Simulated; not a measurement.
Worked example: relaxation of the atoms of Be2B (Fm-3m, 3 atoms in the cell; I4mm once the B atom is displaced).

Method: LDA (PW92), default PAW files made with PBE (plane waves).

The change in words: one atom moved by 0.15 angstrom; relax: default → atoms; relax.f_tol: default → 0.1 eV/Å. Reference geometry:
```xyz
3
Lattice="0.0000 2.2937 2.2937 2.2937 0.0000 2.2937 2.2937 2.2937 0.0000" Properties=species:S:1:pos:R:3 pbc="T T T"
Be     3.4406     3.4406     3.4406
Be     1.1469     1.1469     1.1469
B      0.0000     0.0000     0.0000
```

Reference input (self-consistent single point, DFT, LDA (PW92), plane waves, default PAW files made with PBE): basis.ecutwfc = 420 eV; kpoints.mp_grid.grid = 12 12 12; hamiltonian.xc = lda; hamiltonian.pseudopotentials = {kind: paw} (the program's default PAW files); scf.occupations.method = fermi_dirac; scf.occupations.width = 0.1 eV. This run's input differs from it in these lines:

Input:
```diff
@@ -8,3 +8,3 @@
     - { symbol: Be, position_ang: [1.146870, 1.146870, 1.146870] }
-    - { symbol: B, position_ang: [0.000000, 0.000000, 0.000000] }
+    - { symbol: B, position_ang: [-0.000000, -0.000000, 0.150001] }
 basis:
@@ -18,2 +18,4 @@
   occupations: { method: fermi_dirac, width: 0.1 eV }
+relax:
+  f_tol: 0.1
 output:
```

The program printed (abridged):

```
   [... SCF lines of the steps left out ...]
relax step   1: F+E_penalty+E_count = -325.96392437 eV  Δ(F+E_penalty+E_count) = +0.000e0 eV  max|allowed force component| = 1.619e0 eV/Å  Δτ_max = 0.0000 Å  (6 SCF iters, dr2 threshold 1.00e-4 eV, accepted)
relax step   2: F+E_penalty+E_count = -326.04096660 eV  Δ(F+E_penalty+E_count) = -7.704e-2 eV  max|allowed force component| = 1.015e0 eV/Å  Δτ_max = 0.0389 Å  (4 SCF iters, dr2 threshold 1.00e-4 eV, accepted)
relax step   3: F+E_penalty+E_count = -326.08782175 eV  Δ(F+E_penalty+E_count) = -4.686e-2 eV  max|allowed force component| = 1.872e-2 eV/Å  Δτ_max = 0.0600 Å  (4 SCF iters, dr2 threshold 6.44e-5 eV, accepted)
relax step   4: F+E_penalty+E_count = -326.08782185 eV  Δ(F+E_penalty+E_count) = -9.921e-8 eV  max|allowed force component| = 1.877e-2 eV/Å  Δτ_max = 0.0000 Å  (2 SCF iters, accepted)
the relaxation is at rest under the 8 symmetry operations that the run kept from its start: a minimum is not shown …
Stability not checked: this state was not tested for a lower state beside it, because too few of the mixer's solves of this state at the end of the SCF gave a …
Free energy (F): -326.087822 eV
Internal energy: -326.062506 eV  (E = F + TS)
E sigma→0 (E₀):  -326.075164 eV
Entropy (-TS):   -0.025316 eV (-8.439 meV/atom)
Fermi energy:    6.569440 eV
--- Forces (eV/Å), atoms counted from 1 ---
  atom   1  Be    -0.00000000     0.00000000     0.00938780
   [... lines left out ...]
  F+E_penalty+E_count = -326.08782185 eV   max|allowed force component| = 1.877e-2 eV/Å
  atoms:
    - { symbol: Be, position: [0.7607775500080016, 0.7607775500080016, 0.7392224499919984] }
    - { symbol: Be, position: [0.2607775500080016, 0.2607775500080016, 0.23922244999199838] }
    - { symbol: B, position: [0.01114257596397886, 0.01114257596397886, -0.01114257596397889] }
```

The run converged.  The full log also holds: “iter 4 did not close the SCF: its close was put off for the readings that it lacked (scf_convergence_deferred on its scf_iter line)”.

Summary of the result:
- Free energy E − TS (on the zero of these files) = -326.0878 eV
- Fermi level (on the code's own zero) = 6.57 eV
- Pressure = -7.56 GPa
- Largest force (vector length) = 0.019 eV/Å
- Relaxation steps = 4

The starting cell comes from a database of computed structures (which also holds hypothetical and non-ambient phases and stackings), without a prior relaxation at this level. Its lattice was rescaled by up to half a per cent. For this run, on top of that: one atom moved by 0.15 angstrom. The relaxation keeps the symmetry of its start, so its end need not be a minimum. The program's pressure includes its estimate of the finite-basis (Pulay) stress.
